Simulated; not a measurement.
**Point defects in Mg**

The reference is a 16-atom supercell of Mg in the hcp (Mg type) structure (space group P6_3/mmc, No. 194; a = 3.1864 Å, c = 5.2238 Å) at its relaxed geometry.

One neutral defect a cell, atoms relaxed at fixed cell.

Computed with PBE, PAW, 420 eV (no spin-orbit coupling).

```csv
change,pressure,largest displacement of a host atom from its site in the perfect cell
perfect supercell,0.0 GPa,–
"Si on a Mg site, symmetric start",-1.3 GPa,0.07 Å
"Mg interstitial (started 1.92 Å from the nearest host atom), symmetric start",3.9 GPa,0.86 Å
Sc on a Mg site,___,___
"Al on a Mg site, symmetric start",-0.8 GPa,0.04 Å
"Mg vacancy, symmetric start",-0.6 GPa,0.02 Å
```

Problem. Some entries are withheld; estimate them.

Solution. 
- Sc on a Mg site, pressure: 0.2 GPa
- Sc on a Mg site, largest displacement of a host atom from its site in the perfect cell: 0.03 Å

In so small a cell the defect repeats every few ångströms: this is an ordered compound, not a dilute defect. Defects with a symmetric start kept the site's symmetry and may sit on a saddle; the others started slightly shaken. All final runs are without spin polarisation.
